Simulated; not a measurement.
Wall time of one geometry of anthracene (C₁₄H₁₀) on 72 threads on Grace (Neoverse V2), one socket. Gaussian bases, the program's default integral fits (for RI-MP2, def2-universal-jkfit and cc-pVTZ-RIFIT instead), frozen core in RI-MP2 and CCSD(T), an otherwise idle machine; small jobs can leave threads idle. Runs that failed, didn't converge or took under half a second are not listed.

```json
[
 {"level/basis": "RI-MP2/cc-pVTZ", "basis functions": "560", "asked for": "energy", "time": "1.2 s"},
 {"level/basis": "PBE/def2-TZVPD", "basis functions": "608", "asked for": "energy and forces", "time": "1.9 s"},
 {"level/basis": "PBE0/def2-TZVPD", "basis functions": "608", "asked for": "energy and forces", "time": "2.7 s"},
 {"level/basis": "r2SCAN/def2-TZVPD", "basis functions": "608", "asked for": "energy and forces", "time": "3.0 s"},
 {"level/basis": "wB97M-V/def2-TZVPD", "basis functions": "608", "asked for": "energy and forces", "time": "5.5 s"},
 {"level/basis": "CCSD(T)/cc-pVDZ", "basis functions": "246", "asked for": "energy", "time": "37 s"}
]
```
